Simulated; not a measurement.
A (111) superlattice of 11 double layers of BeS and 7 of ZnO (both in the zinc blende type), in-plane lattice that of BeS; the cell holds Be11S11Zn7O7 (ZnO held in this type, which need not be the stable form). The layers are 31.0 Å (BeS) and 17.9 Å (ZnO) thick, and the averaged potential energy of an electron has a slope of -1.0 MV/cm × e in BeS.

The numbers are results of PBE (plane waves to 420 eV, PAW), not measurements. Spin–orbit coupling is left out. Its k-point mesh 9×9×1, Fermi–Dirac width 0.01 eV. The supercell has no gap on this mesh, so its slopes include screening by free charge and aren't those of an insulating stack.

Q: What slope would periodicity ask of ZnO if the potential steps at the two interfaces cancelled, and what drop builds up across BeS?

A: The potential must return over a period, so the slope in ZnO is −(-1.0) × 31.0 / 17.9 = +1.7 MV/cm × e if the steps at the two interfaces cancel. The supercell shows +4.4, so they don't cancel: one interface joins S to Zn, the other O to Be. The drop across BeS is 0.30 eV.
